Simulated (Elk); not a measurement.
Input and output of a self-consistent single point for Ge (R-3m, 2 atoms in the cell) (Elk).

Method of the run: PBE, all-electron FP-LAPW, Elk's shipped species files, default APW+lo basis (Elk).

The change in words: lattice scaled by 0.98; swidth: 0.000367493 Ha → 0.00183747 Ha; ngridk: 5 5 5 → 16 16 16. Reference geometry:
```yaml
crystal:
  lattice:
    - [0.00000, 2.84314, 2.84314]
    - [2.84314, 0.00000, 2.84314]
    - [2.84314, 2.84314, 0.00000]
  atoms:
    - { symbol: Ge, position: [0.00508, 0.00508, 0.00508] }
    - { symbol: Ge, position: [0.25000, 0.25000, 0.25000] }
```

Reference input (self-consistent single point, DFT, PBE, all-electron FP-LAPW, Elk's shipped species files, default APW+lo basis): xctype = 20; rgkmax = 7; stype = 3; swidth = 0.000367493 Ha; ngridk = 5 5 5; rmtscf = 0.89. This run's input differs from it in these lines:

```diff
@@ -16,3 +16,3 @@
 swidth
-  0.000367493
+  0.00183747
 
@@ -22,5 +22,5 @@
 avec
-    0.0000000000    2.8431450000    2.8431450000
-    2.8431450000    0.0000000000    2.8431450000
-    2.8431450000    2.8431450000    0.0000000000
+    0.0000000000    2.7862820000    2.7862820000
+    2.7862820000    0.0000000000    2.7862820000
+    2.7862820000    2.7862820000    0.0000000000
 
@@ -34,3 +34,3 @@
 ngridk
-  5 5 5
+  16 16 16
```

Output (repeated stretches shortened):

```
│ Self-consistent loop started │
│ Loop number : 1 │
 total energy                :     -4202.67336577
│ Loop number : 2 │
 total energy                :     -4202.65063008
RMS change in Kohn-Sham potential (target) :   0.1701807503     (  0.1000000000E-05)
Absolute change in total energy (target)   :   0.2273569634E-01 (  0.1000000000E-03)
│ Loop number : 3 │
 total energy                :     -4201.51295753
RMS change in Kohn-Sham potential (target) :   0.1270250923     (  0.1000000000E-05)
Absolute change in total energy (target)   :    1.143356471     (  0.1000000000E-03)
│ Loop number : 4 │
   [... lines left out ...]
Absolute change in total energy (target)   :   0.1374059813E-02 (  0.1000000000E-03)
│ Loop number : 12 │
 total energy                :     -4198.32759381
RMS change in Kohn-Sham potential (target) :   0.1884080502E-06 (  0.1000000000E-05)
Absolute change in total energy (target)   :   0.3174085150E-03 (  0.1000000000E-03)
│ Loop number : 13 │
 total energy                :     -4198.32761467
RMS change in Kohn-Sham potential (target) :   0.5300989404E-07 (  0.1000000000E-05)
Absolute change in total energy (target)   :   0.5849511672E-04 (  0.1000000000E-03)
Convergence targets achieved

│ Loop number : 14 │

Energies :
 Fermi                       :     0.230091248070
 total energy                :     -4198.32761566

Density of states at Fermi energy :   0.4872033927
 (states/Hartree/unit cell)

Estimated indirect band gap :   0.5455588476E-02
 from k-point      1 to k-point      9
Estimated direct band gap   :   0.1141712296E-01
 at k-point      1

Charges :
 core                        :    36.00000000
 valence                     :    28.00000000
 interstitial                :    4.077026836
 muffin-tins (core leakage)
  species :    1 (Ge)
   atom    1                 :    29.96148658     (  0.1508500674E-02)
   atom    2                 :    29.96148658     (  0.1508500674E-02)
 total in muffin-tins        :    59.92297316
 total calculated charge     :    63.98613126
 total charge                :    64.00000000
 error                       :   0.1386874136E-01

│ Self-consistent loop stopped │
```

The run converged in 14 iterations. The count includes the last loop, which Elk runs after its targets are met. Against the reference run the free energy drops by 3.6 meV/atom. This is not the effect of compression alone: the mesh and smearing changed too, and the reference's 5 5 5 mesh is too coarse for energy differences this small.

The starting cell has typed, rounded lattice constants, without a prior relaxation at this level. Its lattice was rescaled by up to half a per cent. One atom was moved a little off its site on purpose. For this run, on top of that: lattice scaled by 0.98. Values depend on the basis (sphere radii, cutoffs, local orbitals), which need not be converged. The log's line on a gap gives a spacing of levels on this mesh, which the program prints for metals too.

Cost on one core of a shared machine: roughly 2 min.
